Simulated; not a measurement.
Competing hops of interstitial As in zinc-blende AlAs, charge state -1

Consider interstitial As in zinc-blende AlAs, charge state -1. Calculation: PBE, PAW (plane waves to 420 eV).

Settings: 64 host sites, the relaxed PBE lattice, one k-point at (0.250, 0.250, 0.250), smearing 0.01 eV, spin-restricted, no image-charge correction. No zero-point or tunnelling terms. The charge state is imposed; whether it is stable for some Fermi level was not computed. Sites that were not tried may lie lower.

Barriers: single points on a 2×2×2 k-point mesh shifted by half a step at the bands' geometries (the bands' own single k-point is too coarse for energies: it puts the start site 0.29 eV above the lowest site run, against 0.01 eV on this mesh; the geometries still come from it, so the barriers are rough).

```json
[
 {"Route": "several atoms move together, As the farthest (a rearrangement that moves the defect's centre by under 1 Å)", "Start site over the lowest site run (eV)": "0.01", "Hop (Å)": "1.96", "Forward barrier (eV)": "0.67", "Backward barrier (eV)": "0.68", "Neighbours at the start": "Al at 2.37, 2 Al at 2.51; As at 2.47 Å", "Neighbours at the saddle": "Al at 2.36, Al at 2.51, 2 Al at 2.78; As at 2.43 Å", "Saddle order": "not checked, on a symmetry element", "Forward, on the band's own sampling (eV)": "0.78"}
]
```

Paths come from climbing-image nudged elastic band runs.  A band can be held on a symmetry element, so unchecked saddle points there may be too high. A further band (several atoms move together, As the farthest (a rearrangement that moves the defect's centre by under 1 Å), 1.99 Å) gave 0.42 eV forward on its own sampling and 0.65 eV on the denser mesh, but a shoulder points to a second hump between its images, so it is not taken as a result. A further band (several atoms move together, As the farthest (a rearrangement that moves the defect's centre by under 1 Å), 1.87 Å) gave 0.42 eV forward on its own sampling and 0.65 eV on the denser mesh, but its equivalent ends differ in energy on the single k-point, so it is not taken as a result.
